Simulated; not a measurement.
Hypothetical ReO3 type ScCl3, pressure series

Consider ScCl$_{3}$ in the ReO3 type structure (space group Pm-3m, No. 221; a = 4.9868 Å; a hypothetical phase, not in the database extracts checked).

The cell is relaxed at each pressure and stays cubic (Pm-3m). This symmetry fixes all atomic positions, so only the lattice constant changes, and tilts of the octahedra, which could lower the volume under pressure, are left out.

Levels (PAW): PBE (420 eV, without spin-orbit coupling); r2SCAN (500 eV, no spin-orbit coupling).

The base cell above is that of PBE; each level relaxes its own structures.

```
case              volume per atom, PBE  volume per atom, r2SCAN
----------------  --------------------  -----------------------
pressure −2 GPa               32.71 Å³                 32.08 Å³
pressure −1 GPa               31.79 Å³                 31.27 Å³
pressure 0.3 GPa              30.79 Å³                 30.36 Å³
pressure 0.7 GPa              30.51 Å³                 30.11 Å³
pressure 1.5 GPa              29.99 Å³                 29.65 Å³
pressure 3 GPa                29.13 Å³                 28.86 Å³
pressure 5 GPa                28.16 Å³                 27.96 Å³
pressure 7.5 GPa              27.13 Å³                 26.99 Å³
pressure 10 GPa               26.27 Å³                 26.17 Å³
```

PBE lies above r2SCAN in every row, by 0.10 Å³ to 0.63 Å³. They put the cases in the same order.

Load acts through the strain it causes. No phonon test of stability was made. No other phases were tried under pressure. All final runs are without spin polarisation.
